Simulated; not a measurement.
Start of a relaxation of fcc Pb (1 1 1) on zinc-blende GaAs (1 1 1) (film strained to the substrate, started from cuts of the bulks and a machine-learned relaxation; slabs As12Ga12 and Pb16, which can lie off the formulas), prepared with a machine-learned potential:

```xyz
40
Lattice="7.0370 0.0000 0.0017 -3.5185 6.0942 -0.0029 2.9379 -1.0241 25.0350" Properties=species:S:1:pos:R:3 pbc="T T T"
As     2.9668     4.0528     2.2344
As     2.9446     0.0186     2.0700
As    -0.5597     2.0147     2.2383
As    -1.7253     4.0789     5.5054
As     5.2802    -0.0035     5.5079
As     1.7882     2.0189     5.5116
As     0.5975     4.0604     8.8102
As     7.6434     0.0158     8.8144
As     4.1235     2.0369     8.8264
As     2.9430     4.0821    12.1779
As     2.9519     0.0008    12.2780
As     6.4742     2.0347    12.2769
Ga     0.5645    -0.0194     1.3452
Ga     4.1720     2.0614     1.3546
Ga     0.6251     4.0338     1.4778
Ga     2.9521     0.0023     4.6114
Ga    -0.5676     2.0174     4.7421
Ga     2.9654     4.0593     4.7383
Ga     5.2845    -0.0027     8.0152
Ga     1.8022     2.0235     8.0089
Ga     5.3000     4.0731     8.0087
Ga     7.6455     0.0093    11.2746
Ga     4.1264     2.0324    11.2893
Ga     0.6015     4.0672    11.2703
Pb    -0.9209     4.5711    14.8290
Pb     2.6635     4.5291    14.9694
Pb     0.8933     1.5640    14.8464
Pb     4.4577     1.4088    14.7477
Pb     6.1681     0.5223    17.8399
Pb     2.6546     0.4947    17.7916
Pb     4.4062     3.5334    17.8521
Pb     0.8691     3.5468    17.8670
Pb     2.6455     2.5305    20.8123
Pb     6.1625     2.5361    20.8278
Pb     4.4003    -0.5198    20.8139
Pb     7.9203    -0.5078    20.7899
Pb     6.1358     4.6034    23.7182
Pb     2.6585     4.5335    23.7493
Pb     7.9015     1.5423    23.7134
Pb     4.4025     1.5035    23.6283
```

Method: PBE (plane waves to 420 eV, PAW). Scalar-relativistic, without spin–orbit coupling; the runs are not spin-polarised. Its k-point mesh 4×4×1, Fermi–Dirac width 0.05 eV.

Held fixed: cell quantities a, b, gamma; free forces relaxed under 0.04 eV/Å.

**Question.** What does it relax into, and how much energy is released?

**Answer.** The energy falls by 0.420 eV, and the end has space group P1.

```xyz
40
Lattice="7.0369 -0.0003 -0.0344 -3.5187 6.0936 -0.0792 2.8094 -1.4116 25.2867" Properties=species:S:1:pos:R:3 pbc="T T T"
As     3.0228     3.7421     2.1884
As     3.0184    -0.3201     2.2082
As    -0.4961     1.7113     2.2410
As    -1.6531     3.7927     5.5244
As     5.3822    -0.2660     5.5536
As     1.8704     1.7633     5.5409
As     0.7001     3.8464     8.8151
As     7.7451    -0.2193     8.8409
As     4.2248     1.8114     8.8830
As     3.0517     3.9195    12.1425
As     3.0395    -0.1925    12.3235
As     6.6094     1.8704    12.1948
Ga     0.6518    -0.3346     1.3758
Ga     4.2010     1.7129     1.3157
Ga     0.6788     3.7157     1.3207
Ga     3.0338    -0.2812     4.7346
Ga    -0.4835     1.7507     4.7331
Ga     3.0354     3.7811     4.6809
Ga     5.3868    -0.2265     8.0519
Ga     1.8818     1.8009     8.0396
Ga     5.3887     3.8259     7.9859
Ga     7.7559    -0.1647    11.3310
Ga     4.2271     1.8330    11.4062
Ga     0.7077     3.8973    11.3065
Pb    -1.1223     4.5468    14.9944
Pb     2.4688     4.3831    14.9489
Pb     0.4444     1.4956    15.0146
Pb     4.0589     1.3526    15.1023
Pb     5.9030     0.3963    18.0440
Pb     2.4038     0.3459    17.9497
Pb     4.0483     3.4321    17.9568
Pb     0.5520     3.4142    18.0315
Pb     2.4604     2.4264    20.9536
Pb     5.8696     2.4782    20.8730
Pb     4.0767    -0.6686    20.9604
Pb     7.5448    -0.5186    21.0107
Pb     6.0819     4.4869    23.7680
Pb     2.5007     4.5717    23.8917
Pb     7.6002     1.3820    23.8344
Pb     4.0238     1.5560    23.8283
```
